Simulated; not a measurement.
ZrO2 (Pbca, No. 61, 24 atoms in the cell; start mp-1190186; a measured phase of this formula has another space group)

All values below come from HSE06 (plane waves, PAW).

Settings: plane-wave cutoff 460 eV, 4×2×4 k mesh (along the axes of the cell as run), Fermi–Dirac smearing 0.01 eV, scalar-relativistic PAW data made under PBE.

Cell (relaxed with PBEsol):

```xyz
24
Lattice="5.0715 0.0000 0.0000 0.0000 10.0438 0.0000 0.0000 0.0000 5.2486" Properties=species:S:1:pos:R:3 pbc="T T T"
Zr     3.8167     3.8637     5.0650
Zr     1.2548     6.1800     0.1836
Zr     3.7905     6.1800     2.4407
Zr     1.2809     3.8637     2.8078
Zr     1.2809     1.1582     0.1836
Zr     3.7905     8.8856     5.0650
Zr     1.2548     8.8856     2.8078
Zr     3.8167     1.1582     2.4407
O      3.1844     2.9141     3.2802
O      1.8871     7.1297     1.9684
O      4.4229     7.1297     0.6559
O      0.6486     2.9141     4.5927
O      0.6486     2.1078     1.9684
O      4.4229     7.9359     3.2802
O      1.8871     7.9359     4.5927
O      3.1844     2.1078     0.6559
O      5.0598     4.7950     1.3710
O      0.0117     5.2488     3.8776
O      2.5474     5.2488     3.9952
O      2.5241     4.7950     1.2533
O      2.5241     0.2269     3.8776
O      2.5474     9.8169     1.3710
O      0.0117     9.8169     1.2533
O      5.0598     0.2269     3.9952
```

```yaml
band_gap: 5.43 eV
smallest_direct_gap_on_the_k_points_sampled: 5.56 eV
"Γ–Γ gap": 5.57 eV
```

Note: cell and atoms aren't relaxed at this level (largest force component 0.09 eV/Å, pressure 0.8 GPa).

Spin–orbit coupling is not included.

A start named mp-… is a Materials Project structure, which need not be a measured phase.
